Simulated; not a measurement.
Consider a 28-atom cell of Mg(Al,Ga)2O4 started in the spinel structure, site fractions Al 0.500, Ga 0.500, short-range order +0.33 in the first shell of the mixed sites (0 is random, a negative value favours unlike neighbours), space group P-4m2 at the end, an ordered arrangement that its symmetry holds. Its start, relaxed beforehand with the CHGNet potential:

```yaml
crystal:
  lattice:
    - [0.00000, -4.15571, -4.15571]
    - [0.00000, -4.15571, 4.15571]
    - [-8.31538, 0.00000, 0.00000]
  atoms:
    - { symbol: Mg, position: [0.00000, 0.50000, 0.74193] }
    - { symbol: Mg, position: [0.50000, 0.00000, 0.25807] }
    - { symbol: Mg, position: [0.50000, 0.50000, 0.00000] }
    - { symbol: Mg, position: [0.00000, 0.00000, 0.50000] }
    - { symbol: Al, position: [0.74844, 0.50000, 0.37908] }
    - { symbol: Ga, position: [0.25145, 0.00000, 0.87076] }
    - { symbol: Ga, position: [0.00000, 0.25145, 0.12924] }
    - { symbol: Al, position: [0.50000, 0.74844, 0.62092] }
    - { symbol: Ga, position: [0.00000, 0.74855, 0.12924] }
    - { symbol: Al, position: [0.50000, 0.25156, 0.62092] }
    - { symbol: Al, position: [0.25156, 0.50000, 0.37908] }
    - { symbol: Ga, position: [0.74855, 0.00000, 0.87076] }
    - { symbol: O, position: [0.76628, 0.50000, 0.14633] }
    - { symbol: O, position: [0.28263, 0.00000, 0.62903] }
    - { symbol: O, position: [0.27969, 0.50000, 0.60958] }
    - { symbol: O, position: [0.76899, 0.00000, 0.11542] }
    - { symbol: O, position: [0.50000, 0.23372, 0.85367] }
    - { symbol: O, position: [0.00000, 0.71737, 0.37097] }
    - { symbol: O, position: [0.00000, 0.23101, 0.88458] }
    - { symbol: O, position: [0.50000, 0.72031, 0.39042] }
    - { symbol: O, position: [0.23372, 0.50000, 0.14633] }
    - { symbol: O, position: [0.71737, 0.00000, 0.62903] }
    - { symbol: O, position: [0.72031, 0.50000, 0.60958] }
    - { symbol: O, position: [0.23101, 0.00000, 0.11542] }
    - { symbol: O, position: [0.50000, 0.76628, 0.85367] }
    - { symbol: O, position: [0.00000, 0.28263, 0.37097] }
    - { symbol: O, position: [0.00000, 0.76899, 0.88458] }
    - { symbol: O, position: [0.50000, 0.27969, 0.39042] }
```

Levels used, each named beside its values: PBE (plane waves to 420 eV, PAW); HSE06 (plane waves to 420 eV, PAW). Geometries and values that name no level are of the first. No spin–orbit coupling; PBE gaps are too small against experiment. Its k-point mesh 4×4×3, Fermi–Dirac width 0.01 eV. HSE06 ran on meshes of its own (3×3×2); its edges and gaps are taken over the mesh and over extra points off it, mostly where PBE has its edges.

Question: Predict the alloy's gap in PBE and in HSE06. Estimate its relaxed volume and bond lengths from the start above, which the PBE relaxation changes only slightly.

Answer: The volume per atom comes out as 10.25 Å³. The Al–O bonds is 1.949 Å on average, from 1.928 to 1.956 (24), the Ga–O bonds is 2.014 Å on average, from 2.005 to 2.032 (24) and the Mg–O bonds comes out as 1.977 Å on average, from 1.973 to 1.982 (16). The PBE gap, from the mesh and a search of the zone, is 3.87 eV. The HSE06 gap (3×3×2 mesh) comes out as 5.56 eV.
